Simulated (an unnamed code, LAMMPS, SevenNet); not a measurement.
How well does each level of theory give the bulk modulus B0 of cubic perovskite BaZrO3?

Reference value: 189 GPa (measured, temperature not stated, no zero-point or thermal correction; as tabulated in Sepliarsky et al. (2023), arXiv:2212.03924).

**Question.** What do ionic model pedone2006, SevenNet-l3i5, LDA, BLYP, PBE, PBEsol, PBEsol+SOC, rVV10, r²SCAN+rVV10, HSE06, PBE0, Hartree–Fock give, and how far is each from the reference?

**Answer.** 
```json
[
 {"level (code)": "ionic model pedone2006 (rigid ions, LAMMPS)", "value (GPa)": "180", "cell (Å³/atom)": "14.78", "difference (%)": "-4.8"},
 {"level (code)": "SevenNet-l3i5", "value (GPa)": "149", "cell (Å³/atom)": "15.41", "difference (%)": "-21"},
 {"level (code)": "LDA (unnamed code)", "value (GPa)": "175", "cell (Å³/atom)": "14.27", "difference (%)": "-7.4"},
 {"level (code)": "BLYP (unnamed code)", "value (GPa)": "141", "cell (Å³/atom)": "15.57", "difference (%)": "-25"},
 {"level (code)": "PBE (unnamed code)", "value (GPa)": "150", "cell (Å³/atom)": "15.11", "difference (%)": "-21"},
 {"level (code)": "PBEsol (unnamed code)", "value (GPa)": "163", "cell (Å³/atom)": "14.61", "difference (%)": "-13.8"},
 {"level (code)": "PBEsol+SOC (unnamed code)", "value (GPa)": "163", "cell (Å³/atom)": "14.61", "difference (%)": "-13.8"},
 {"level (code)": "rVV10 (unnamed code)", "value (GPa)": "153", "cell (Å³/atom)": "15.23", "difference (%)": "-19.0"},
 {"level (code)": "r²SCAN+rVV10 (unnamed code)", "value (GPa)": "167", "cell (Å³/atom)": "14.75", "difference (%)": "-11.6"},
 {"level (code)": "HSE06 (unnamed code)", "value (GPa)": "165", "cell (Å³/atom)": "14.73", "difference (%)": "-12.7"},
 {"level (code)": "PBE0 (unnamed code)", "value (GPa)": "166", "cell (Å³/atom)": "14.73", "difference (%)": "-12.2"},
 {"level (code)": "Hartree–Fock (unnamed code)", "value (GPa)": "171", "cell (Å³/atom)": "15.14", "difference (%)": "-9.5"}
]
```

Measured bulk moduli of BaZrO3 scatter widely, and this reference is on the high side. Every level here falls below it, even LDA, which as a rule makes solids too stiff. Much of the shared miss may therefore lie in the reference, and the differences are no firm measure of each level's error.

The reference's temperature isn't stated, so close values are not ranked against it. Away from this reference by more than 20 %, or 28 % on the side where a correction would as a rule narrow the miss (bounds picked here): BLYP (-25 %), SevenNet-l3i5 (-21 %), PBE (-21 %).

The measured value isn't corrected to a static lattice, so vibrations enter the comparison. A static lattice is as a rule stiffer than a warm one, by over a tenth in soft solids.  Each level is taken at its own relaxed cell. Cutoffs and k meshes differ between the levels. The unnamed code's density-functional and Hartree–Fock values are scalar-relativistic unless marked +SOC, with PAW data made under PBE.

Empirical potentials (ionic model pedone2006) are fitted to chosen data: where that held the value shown, agreement is built in, and what lay outside the fit can be far off. Machine-learned potentials (SevenNet-l3i5) are trained on DFT data: a solid inside that data is no test of them.

Differences are worked out from the printed values.

The unnamed code is a program for electronic structure.
